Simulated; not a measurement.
# Stackings of CdI2 on CdI2

Shifts are of the upper layer in fractions of its own cell; each row is held in its registry by symmetry or ends near it. The vacuum step is the top level less the bottom one. Sheets (CdI2 octahedral (1T)).

All values below come from PBE+D3(BJ) (plane waves to 420 eV, PAW). No spin–orbit coupling; PBE gaps are too small against experiment; with elements this heavy it can move edges by tenths of an eV. A dipole correction is on.

| registry and contact | space group | spacing (Å) | energy over the lowest (meV/Å²) | vacuum step (eV) | PBE gap (eV) |
|---|---|---|---|---|---|
| antiparallel, shifted by (1/3,2/3); facing atoms over hollows or bridges | P3m1 | 3.39 | 0.0 | 0.00 | 2.33 |
| parallel, no shift; facing atoms over hollows or bridges | P-3m1 | 3.38 | 0.0 | 0.00 | 2.36 |
| parallel, shifted by (1/3,2/3); facing atoms over hollows or bridges | P-3m1 | 3.43 | 0.3 | 0.00 | 2.24 |
| parallel, shifted by (2/3,1/3); facing I atop I | P-3m1 | 4.11 | 4.9 | 0.00 | 2.38 |
